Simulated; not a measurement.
End structure of a thin Cd slab, cut from hcp Cd as its (10-11) surface in the 1x1 cell. The outermost plane spacing was 0.40 Å in the ideal cut. On relaxing, the whole slab left the hcp stacking for nearly evenly spaced planes, so it no longer stands for a surface of hcp Cd:

```yaml
crystal:
  lattice:
    - [3.03503, 0.00000, 0.00000]
    - [-1.51751, 6.28827, 0.00000]
    - [0.00000, 0.00000, 26.00000]
  atoms:
    - { symbol: Cd, position: [0.91809, 0.83763, 0.29298] }
    - { symbol: Cd, position: [0.60717, 0.21599, 0.33977] }
    - { symbol: Cd, position: [0.30047, 0.60235, 0.38190] }
    - { symbol: Cd, position: [0.98858, 0.97786, 0.43394] }
    - { symbol: Cd, position: [0.68844, 0.37718, 0.47460] }
    - { symbol: Cd, position: [0.37478, 0.74926, 0.52540] }
    - { symbol: Cd, position: [0.07464, 0.14858, 0.56606] }
    - { symbol: Cd, position: [0.76275, 0.52409, 0.61810] }
    - { symbol: Cd, position: [0.45604, 0.91044, 0.66023] }
    - { symbol: Cd, position: [0.14513, 0.28880, 0.70702] }
```

Set-up: 10 atoms, 9.9 Å thick at the start (thin: gaps and levels are the slab's own); mesh 13x6x1; 0.1 eV smearing; dipole correction on; all atoms relaxed; held to the part of the start's symmetry that mesh and held atoms allow; no spin, no spin-orbit, no U.

Question: Estimate the work function of the top face that PBE run with an electronic-structure code returns for this input.

Answer: 3.89 eV
